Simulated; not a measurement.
Consider PbTiO3 (space group P4mm, No. 99).

```
PbTiO3
1.0
    3.84192     0.00000     0.00000
    0.00000     3.84192     0.00000
    0.00000     0.00000     4.48707
Ti Pb O
1 1 3
Direct
  0.50000   0.50000   0.47506
  0.00000   0.00000   0.02361
  0.50000   0.50000   0.86311
  0.50000   0.00000   0.37211
  0.00000   0.50000   0.37211
```

Level of theory: plane-wave PAW DFT at the r2SCAN level (unnamed code 500 eV), no spin-orbit coupling.

Before the change:

- Shortest interatomic distance = 1.741 Å
- Band gap = 2.15 eV
- Largest site moment = 0.00 μB
- Gap character = indirect, X → Z
- Magnetic state = not spin-polarised

Perturbation: every Ti is replaced by V; the structure is relaxed again.

Tabulated Pauling electronegativity and covalent radius: Ti 1.54, 1.60 Å; V 1.63, 1.53 Å.

Task: How does this affect the shortest interatomic distance, band gap, largest site moment, gap character and magnetic state?

Result: The shortest interatomic distance drops by 0.098 Å, from 1.741 Å to 1.643 Å; the band gap decreases by 1.69 eV (2.15 eV → 0.46 eV); the largest site moment goes from zero to 0.71 μB; the gap character goes from indirect, X → Z to direct at A; the magnetic state changes from not spin-polarised to ferromagnetic.

The magnetic state is the one reached from the starting moments; the real material's order can differ, and small cells can't hold many antiferromagnetic ones. Spin-orbit coupling, missing from the scalar runs, can matter with Pb. No phonon test of stability was made. Spin-polarised in the final run: VPbO3; the other runs are not.
